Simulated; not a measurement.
V_Ca+V_O in rock-salt CaO (start: the Ca site; O 2.42 Å away; 64-site cell, 2×2×2 shifted sampling). All values below come from PBE, PAW (plane waves to 420 eV). Total energies of the localised charge states, counted from that of charge 0, and their image corrections (point charge with alignment); the host's valence-band maximum lies at 7.525 eV on the cells' energy zero and its gap is 3.66 eV.

| charge | moment (μB) | E − E(first) (eV) | correction (eV) |
|---|---|---|---|
| 0 | 0.0 | 0.000 | 0.000 |
| −1 | 1.0 | 9.262 | 0.510 |

Question: Derive the transition levels above the valence-band maximum and say which of them are thermodynamic.

Answer: A level is the Fermi energy at which two charges have equal formation energy: ε(q/q′) = [E(q′) + corr(q′) − E(q) − corr(q)] / (q − q′) − E_VBM.
ε(0/−1) = [(9.262 + 0.510) − (0.000 + 0.000)] / 1 − 7.525 = 2.25 eV
Thermodynamic levels at least 0.1 eV inside the gap: (0/−1) at 2.25 eV. They hold to tenths of an eV in this cell. Only the charges listed were compared. At charge +1 the carrier sat in host band states, shallow at most. The geometries come from one start. Flagged in the runs: a strain field that reaches the edge of the cell.
